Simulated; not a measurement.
Data:

```yaml
crystal:
  lattice:
    - [-0.04128, 2.20160, 2.29892]
    - [2.20160, -0.04128, 2.29892]
    - [2.16032, 2.16032, 0.00000]
  atoms:
    - { symbol: Ga, position: [0.99707, 0.99707, 0.00293] }
    - { symbol: N, position: [0.25293, 0.25293, 0.24707] }
```

Method: r2SCAN with spin-orbit coupling, rigid bands (plane waves, PAW). Condition of this run: uniaxial stress along [110] of 12 GPa (compression positive) (the target of the relaxation). Cell: cell and atoms relaxed with PBEsol, then loaded as said.

Question: What conductivity effective mass do dilute electrons have at 300 K?

Answer: 0.186 (x), 0.186 (y), 0.195 (z) mₑ.

Question: Predict the hole conductivity mass (n e² τ/σ) at 300 K, by direction if it differs.

Answer: 0.45 (x), 0.45 (y), 1.03 (z) mₑ, from the diagonal elements of σ along the cubic axes. x and y are not principal axes here: σ_xy is positive and nearly as large as σ_xx, so holes are far lighter along [110] than along [1-10].

Question: And the band gap?

Answer: 2.05 eV at this level; semilocal functionals usually fall short of the measured gap.

Rigid bands, one relaxation time for all states, no polarons. Geometry: cell and atoms relaxed with PBEsol.

This is zinc-blende GaN, lowered to Imm2 by the stress. It is not the form stable at room temperature and pressure; it is a metastable, high-pressure, high- or low-temperature or hypothetical form.
